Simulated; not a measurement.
The parent structure is Ce in the fcc (Cu type) structure (space group Fm-3m, No. 225; a = 4.664 Å). Axes: x, y, z lie along the cube axes.

Calculations: Kohn–Sham DFT with the r2SCAN functional, run with PAW and 500 eV plane waves, spin-orbit coupling left out.

Base values:

The band gap comes out as zero.

Modification: a free-standing slab of 3 layers (3 atoms, 1 a layer) is cut normal to [111], with 15 Å of vacuum and the in-plane cell held at bulk.

Estimate the effect on the excess energy per area of both faces and band gap.

The excess energy per area of both faces (slab less bulk energy over the cell's area: twice a surface energy) is 2.49 J/m² (uncertain by up to 0.05 J/m²); the band gap stays zero.

Open 4f shells without U are poorly described, and the f state was not checked. Slab and bulk use different k-meshes, which limits the precision of the excess energy. Whether these cells are dynamically stable was not tested. Starting moments died away, wholly or in part, for the base; another magnetic solution may exist. The final runs are not spin-polarised, and no magnetic state was tried for the slab; if a lower magnetic one exists there, the excess energy would be smaller.
